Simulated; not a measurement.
A structure of WSe2 on MoS2 (MoS2 trigonal-prismatic (1H); WSe2 trigonal-prismatic (1H); layers strained to one cell) off equilibrium:

```yaml
crystal:
  lattice:
    - [11.37184, 0.00000, 0.00000]
    - [-5.68592, 9.84831, 0.00000]
    - [0.00000, 0.00000, 27.68000]
  atoms:
    - { symbol: S, position: [0.17949, 0.05128, 0.32514] }
    - { symbol: S, position: [0.25641, 0.35897, 0.32514] }
    - { symbol: S, position: [0.33333, 0.66667, 0.32514] }
    - { symbol: S, position: [0.41026, 0.97436, 0.32514] }
    - { symbol: S, position: [0.48718, 0.28205, 0.32514] }
    - { symbol: S, position: [0.56410, 0.58974, 0.32514] }
    - { symbol: S, position: [0.64103, 0.89744, 0.32514] }
    - { symbol: S, position: [0.71795, 0.20513, 0.32514] }
    - { symbol: S, position: [0.79487, 0.51282, 0.32514] }
    - { symbol: S, position: [0.87179, 0.82051, 0.32514] }
    - { symbol: S, position: [0.94872, 0.12820, 0.32514] }
    - { symbol: S, position: [0.02564, 0.43590, 0.32514] }
    - { symbol: S, position: [0.10256, 0.74359, 0.32514] }
    - { symbol: Mo, position: [0.12821, 0.17949, 0.38150] }
    - { symbol: Mo, position: [0.20513, 0.48718, 0.38150] }
    - { symbol: Mo, position: [0.28205, 0.79487, 0.38150] }
    - { symbol: Mo, position: [0.35897, 0.10256, 0.38150] }
    - { symbol: Mo, position: [0.43590, 0.41026, 0.38150] }
    - { symbol: Mo, position: [0.51282, 0.71795, 0.38150] }
    - { symbol: Mo, position: [0.58974, 0.02564, 0.38150] }
    - { symbol: Mo, position: [0.66667, 0.33333, 0.38150] }
    - { symbol: Mo, position: [0.74359, 0.64103, 0.38150] }
    - { symbol: Mo, position: [0.82051, 0.94872, 0.38150] }
    - { symbol: Mo, position: [0.89744, 0.25641, 0.38150] }
    - { symbol: Mo, position: [0.97436, 0.56410, 0.38150] }
    - { symbol: Mo, position: [0.05128, 0.87179, 0.38150] }
    - { symbol: S, position: [0.17949, 0.05128, 0.43786] }
    - { symbol: S, position: [0.25641, 0.35897, 0.43786] }
    - { symbol: S, position: [0.33333, 0.66667, 0.43786] }
    - { symbol: S, position: [0.41026, 0.97436, 0.43786] }
    - { symbol: S, position: [0.48718, 0.28205, 0.43786] }
    - { symbol: S, position: [0.56410, 0.58974, 0.43786] }
    - { symbol: S, position: [0.64103, 0.89744, 0.43786] }
    - { symbol: S, position: [0.71795, 0.20513, 0.43786] }
    - { symbol: S, position: [0.79487, 0.51282, 0.43786] }
    - { symbol: S, position: [0.87179, 0.82051, 0.43786] }
    - { symbol: S, position: [0.94872, 0.12820, 0.43786] }
    - { symbol: S, position: [0.02564, 0.43590, 0.43786] }
    - { symbol: S, position: [0.10256, 0.74359, 0.43786] }
    - { symbol: Se, position: [0.33333, 0.66667, 0.55347] }
    - { symbol: Se, position: [0.50000, 0.00000, 0.55347] }
    - { symbol: Se, position: [0.33333, 0.16667, 0.55347] }
    - { symbol: Se, position: [0.50000, 0.50000, 0.55347] }
    - { symbol: Se, position: [0.66667, 0.83333, 0.55347] }
    - { symbol: Se, position: [0.66667, 0.33333, 0.55347] }
    - { symbol: Se, position: [0.83333, 0.66667, 0.55347] }
    - { symbol: Se, position: [0.00000, 0.00000, 0.55347] }
    - { symbol: Se, position: [0.83333, 0.16667, 0.55347] }
    - { symbol: Se, position: [0.00000, 0.50000, 0.55347] }
    - { symbol: Se, position: [0.16667, 0.83333, 0.55347] }
    - { symbol: Se, position: [0.16667, 0.33333, 0.55347] }
    - { symbol: W, position: [0.33333, 0.83333, 0.61416] }
    - { symbol: W, position: [0.50000, 0.16667, 0.61416] }
    - { symbol: W, position: [0.33333, 0.33333, 0.61416] }
    - { symbol: W, position: [0.50000, 0.66667, 0.61416] }
    - { symbol: W, position: [0.66667, 0.00000, 0.61416] }
    - { symbol: W, position: [0.66667, 0.50000, 0.61416] }
    - { symbol: W, position: [0.83333, 0.83333, 0.61416] }
    - { symbol: W, position: [0.00000, 0.16667, 0.61416] }
    - { symbol: W, position: [0.83333, 0.33333, 0.61416] }
    - { symbol: W, position: [0.00000, 0.66667, 0.61416] }
    - { symbol: W, position: [0.16667, 0.00000, 0.61416] }
    - { symbol: W, position: [0.16667, 0.50000, 0.61416] }
    - { symbol: Se, position: [0.33333, 0.66667, 0.67486] }
    - { symbol: Se, position: [0.50000, 0.00000, 0.67486] }
    - { symbol: Se, position: [0.33333, 0.16667, 0.67486] }
    - { symbol: Se, position: [0.50000, 0.50000, 0.67486] }
    - { symbol: Se, position: [0.66667, 0.83333, 0.67486] }
    - { symbol: Se, position: [0.66667, 0.33333, 0.67486] }
    - { symbol: Se, position: [0.83333, 0.66667, 0.67486] }
    - { symbol: Se, position: [0.00000, 0.00000, 0.67486] }
    - { symbol: Se, position: [0.83333, 0.16667, 0.67486] }
    - { symbol: Se, position: [0.00000, 0.50000, 0.67486] }
    - { symbol: Se, position: [0.16667, 0.83333, 0.67486] }
    - { symbol: Se, position: [0.16667, 0.33333, 0.67486] }
```

The numbers are results of PBE+D3(BJ) (plane waves to 420 eV, PAW), not measurements. No spin–orbit coupling; the runs are not spin-polarised. Its k-point mesh 3×3×1, Fermi–Dirac width 0.01 eV. A dipole correction is on.

### Question
What forces act on the atoms (eV/Å, in the order given)?

### Answer
```csv
atom,Fx,Fy,Fz
S1,0.000,0.001,-0.135
S2,-0.003,0.005,-0.138
S3,0.000,0.000,-0.145
S4,0.000,-0.004,-0.136
S5,-0.003,0.002,-0.129
S6,-0.003,0.002,-0.136
S7,-0.002,-0.005,-0.138
S8,0.000,-0.003,-0.129
S9,0.003,0.001,-0.129
S10,0.001,-0.001,-0.135
S11,-0.001,-0.001,-0.135
S12,0.003,0.002,-0.136
S13,0.006,0.001,-0.138
Mo14,0.008,0.002,0.053
Mo15,0.013,-0.002,0.027
Mo16,-0.008,-0.010,0.027
Mo17,-0.011,-0.001,0.030
Mo18,0.008,0.015,0.024
Mo19,-0.005,0.013,0.027
Mo20,-0.018,-0.001,0.024
Mo21,0.000,0.000,0.011
Mo22,0.004,0.010,0.030
Mo23,-0.005,0.006,0.053
Mo24,0.006,-0.009,0.030
Mo25,0.009,-0.015,0.024
Mo26,-0.003,-0.008,0.053
S27,0.000,-0.024,0.163
S28,0.110,0.020,0.021
S29,0.000,0.000,-0.187
S30,-0.094,-0.010,0.020
S31,0.022,0.026,0.162
S32,0.039,0.086,0.020
S33,-0.072,0.085,0.021
S34,-0.034,0.006,0.162
S35,0.012,-0.033,0.162
S36,-0.021,0.013,0.163
S37,0.021,0.012,0.163
S38,0.055,-0.077,0.020
S39,-0.038,-0.105,0.021
Se40,0.000,0.000,0.178
Se41,0.097,0.030,0.000
Se42,-0.011,-0.011,-0.101
Se43,-0.022,-0.099,0.000
Se44,0.086,-0.056,-0.002
Se45,0.000,0.000,-0.127
Se46,-0.004,0.015,-0.101
Se47,0.000,0.000,-0.134
Se48,0.015,-0.004,-0.101
Se49,-0.075,0.069,0.000
Se50,0.005,0.102,-0.002
Se51,-0.091,-0.047,-0.002
W52,0.005,0.013,-0.017
W53,0.005,0.007,-0.043
W54,-0.006,-0.009,-0.026
W55,0.009,-0.011,-0.017
W56,0.011,-0.001,-0.026
W57,0.004,-0.008,-0.043
W58,0.010,-0.006,-0.014
W59,-0.010,-0.005,-0.014
W60,-0.008,0.001,-0.043
W61,-0.005,0.010,-0.026
W62,0.000,0.011,-0.014
W63,-0.014,-0.003,-0.017
Se64,0.000,0.000,0.102
Se65,-0.001,-0.005,0.095
Se66,-0.001,0.002,0.091
Se67,-0.004,0.003,0.095
Se68,-0.003,-0.004,0.094
Se69,0.000,0.000,0.092
Se70,0.002,0.000,0.091
Se71,0.000,0.000,0.087
Se72,-0.001,-0.002,0.091
Se73,0.005,0.002,0.095
Se74,0.005,-0.001,0.094
Se75,-0.002,0.005,0.094
```
